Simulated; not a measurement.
Lu, response to strain

Base system: Lu in the hcp (Mg type) structure (space group P6_3/mmc, No. 194; a = 3.443 Å, c = 5.367 Å; relaxed with 0.1 eV smearing). Axes: x lies along a and z along c of the hexagonal cell.

Strains are applied to the cell and any free atomic positions relax.

Computed with an electronic-structure code, PBEsol, PAW, cutoff 420 eV, spin-orbit coupling left out.

Notes on the quantities. energy relative to the base: free energy F.

```json
[
 {"uniaxial strain ε_zz (%)": "0", "energy relative to the base (meV/atom)": "0.0"},
 {"uniaxial strain ε_zz (%)": "0.5", "energy relative to the base (meV/atom)": "0.2"},
 {"uniaxial strain ε_zz (%)": "1", "energy relative to the base (meV/atom)": "0.8"},
 {"uniaxial strain ε_zz (%)": "1.5", "energy relative to the base (meV/atom)": "1.9"},
 {"uniaxial strain ε_zz (%)": "2", "energy relative to the base (meV/atom)": "3.3"},
 {"uniaxial strain ε_zz (%)": "2.5", "energy relative to the base (meV/atom)": "?"},
 {"uniaxial strain ε_zz (%)": "3", "energy relative to the base (meV/atom)": "7.2"}
]
```

Problem. Fit ΔE = Aε² + Bε³ (ε in %) to the rows shown and predict the withheld row.

Solution. Least squares on the printed values gives A = 0.869 and B = -0.023 meV/atom (largest residual 0.0 meV/atom); this predicts 5.1 meV/atom, and the run gives 5.0 meV/atom, in agreement.

Stability against distortions was not tested.
